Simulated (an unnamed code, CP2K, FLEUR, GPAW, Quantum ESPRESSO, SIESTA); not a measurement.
# One structure in several programs: a (001) slab of Y (cut from a parent of space group no. 194; 4 atoms in the cell)

Self-consistent single point.

```xyz
4
Lattice="3.6375 0.0000 0.0000 -1.8188 3.1502 0.0000 0.0000 0.0000 24.7385" Properties=species:S:1:pos:R:3 pbc="T T T"
Y      0.0000     0.0000    16.7385
Y      0.0000     0.0000    10.9128
Y      0.0000     2.1001     8.0000
Y      1.8188     1.0501    13.8257
```

All programs got the same cell, k-point mesh and kind of occupations (in the unnamed code's words: kpoints.mp_grid.grid = 10 10 1; scf.occupations.method = gaussian; scf.occupations.width = 0.2 eV); potentials, basis and cutoffs are each program's usual ones.

```csv
code,model,largest force (eV/Å),k-points,cutoff
CP2K,"PBE, GPW, DZVP-MOLOPT-PBE-GTH basis, GTH-PBE potentials (POTENTIAL_UZH)",0.246,52,grid 500 Ry
unnamed code,"PBE, default PAW files",0.257,14,420 eV
GPAW,"PBE, GPAW PAW datasets PBE (gpaw-data 1.0.1)",0.258,14,600 eV
SIESTA,"GGA PBE, numerical atomic orbitals DZP, PseudoDojo PBE standard norm-conserving potentials (rewritten from UPF to PSML)",0.267,56,grid 400 Ry
Quantum ESPRESSO,"PBE, PseudoDojo standard norm-conserving (PBE) pseudopotentials",0.256,14,75 Ry
FLEUR,"PBE, all-electron FLAPW (FLEUR, film geometry), scalar-relativistic valence",0.305,14,Kmax 3.8 1/bohr
```

Size of the force on each atom (eV/Å): Sizes of forces hide their directions.

```csv
code,Y1,Y2,Y3,Y4
CP2K,0.221,0.214,0.188,0.246
unnamed code,0.257,0.212,0.217,0.252
GPAW,0.258,0.211,0.217,0.253
SIESTA,0.267,0.220,0.225,0.262
Quantum ESPRESSO,0.256,0.212,0.216,0.252
FLEUR,0.305,0.211,0.265,0.251
```

The spread over the programs that give each value: largest force within 0.059 eV/Å.

The starting cell was generated: these elements placed on a structure prototype, without a prior relaxation; it need not be a known phase or ordering of this composition. The slab is cut from that crystal, and its faces are unrelaxed. Its lattice was rescaled in the plane by a random factor within 2.5 % of one. On the unnamed code's run: The two faces of this cut differ, and no dipole correction was used.

### Question
Why do the programs differ, and what cannot be compared?

### Answer
Differences of this kind can come from the potentials, where these differ, and from what each basis and cutoff leave unconverged. The zero of total energies and Fermi levels follows the potentials and each program's conventions, so they are not compared here. CP2K and SIESTA use small atom-centred bases, whose incompleteness enters pressures, forces and empty levels differently from a plane-wave cutoff. FLEUR treats all electrons, but the usual bases taken here (sphere radii, linearisation, local orbitals, empty states) were not tested for convergence, so the values are no reference for the others. The programs reduce the same mesh by symmetry to different extents, which changes the work and not the result.

Left out of this page: ABINIT (with a known weakness of the program).

The unnamed code is an electronic-structure program.

Keys are those of the unnamed code.
